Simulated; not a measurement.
The parent structure is InAs in the zinc blende structure (space group F-43m, No. 216; a = 6.110 Å). Axes: x, y, z lie along the cube axes.

Structures relaxed with plane-wave PAW DFT at the r2SCAN level (unnamed code 500 eV), scalar-relativistic without spin-orbit coupling.

Base:

Simulated powder pattern, Co Kα, λ = 1.79026 Å (kinematic, ideal powder, no thermal factors, no anomalous dispersion; the 10 strongest lines at most, above 2 %, up to 2θ = 90°):

| 2θ (°) | I/Imax (%) | hkl |
|---|---|---|
| 29.40 | 100 | (111) |
| 34.08 | 4.0 | (200) |
| 48.96 | 72 | (220) |
| 58.15 | 45 | (311) |
| 71.75 | 12 | (400) |
| 79.38 | 18 | (331) |

Modification: the cell is stretched by 0.50 % along z with no lateral relaxation; the atoms relax in the strained cell.

Question: Where do the lines fall after the change?

Answer: 
Simulated powder pattern, Co Kα, λ = 1.79026 Å (kinematic, ideal powder, no thermal factors, no anomalous dispersion; the 10 strongest lines at most, above 2 %, up to 2θ = 90°):

| 2θ (°) | I/Imax (%) | hkl |
|---|---|---|
| 29.35 | 100 | (111) |
| 34.08 | 2.7 | (200) |
| 48.83 | 48 | (220) |
| 48.96 | 24 | (202) |
| 57.89 | 15 | (131) |
| 58.12 | 30 | (311) |
| 71.34 | 3.9 | (040) |
| 71.75 | 7.7 | (400) |
| 79.16 | 12 | (331) |
| 79.36 | 6.1 | (313) |

The indices refer to the base's conventional cell with its axes renamed, so that the second index (k), not the third, belongs to the stretched z axis; one index is shown for lines that coincide. The space group is now I-4m2 (No. 119).

Stability against distortions was not tested. The final runs are not spin-polarised.
